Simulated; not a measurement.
B2O3 (Cmc2₁, No. 36, 10 atoms in the cell; start mp-717; the high-pressure phase B2O3-II), treated with G0W0@PBEsol (plane waves, hard PAW, contour deformation, complete-basis limit).

Numerical settings: largest k mesh 6×6×6 (not extrapolated in the mesh).

Cell (relaxed with PBEsol):

B2O3 is taken in the orthorhombic space group Cmc2₁ (No. 36), Pearson symbol oS20. Cell: a = 7.826 Å, b = 4.624 Å, c = 4.134 Å, α = β = γ = 90.00°. B on 8b is coordinated by 1 O at 1.381 Å and 3 O at 1.497–1.515 Å (tetrahedral). O1 on 4a has 2 B at 1.381 Å (bent). O2 on 8b sees 3 B at 1.497–1.515 Å (trigonal planar). (Neighbours: up to the widest gap in distance over summed covalent radii, below 1.35, at either atom.)
(The calculation used a cell of 10 atoms; values per cell refer to that cell.)

What does this level give for the band gap?


- band gap = 11.62 eV (indirect)

Note: the gap holds a correction of +0.52 eV to the complete basis, taken at k points off the band edges.
